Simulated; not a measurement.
Start from Hf3N4 (space group R-3m, No. 166; a = 3.385 Å, c = 24.946 Å (hexagonal axes); a cell from a computed database, its experimental status unchecked).

Now apply this change: the cell is scaled by 0.9677 in all directions, atoms relaxed at fixed cell.

Levels (PAW): PBEsol (420 eV, no spin-orbit coupling); r2SCAN (500 eV, no spin-orbit coupling); HSE06 (420 eV, without spin-orbit coupling).

At the geometry relaxed with PBEsol, these levels gave the following band gaps, in shuffled order: (a) 1.04 eV, (b) 1.55 eV, (c) 0.68 eV.

Question: Match each gap to its level.

Answer: (a) r2SCAN; (b) HSE06; (c) PBEsol.

Single points use the geometry relaxed with PBEsol. The hybrid gap comes from the SCF mesh plus the semilocal run's edge points and a few special points and is an upper bound. Spin-orbit coupling, missing from the scalar runs, can matter with Hf. The cells carry an imposed strain or load. Whether these cells are dynamically stable was not tested.
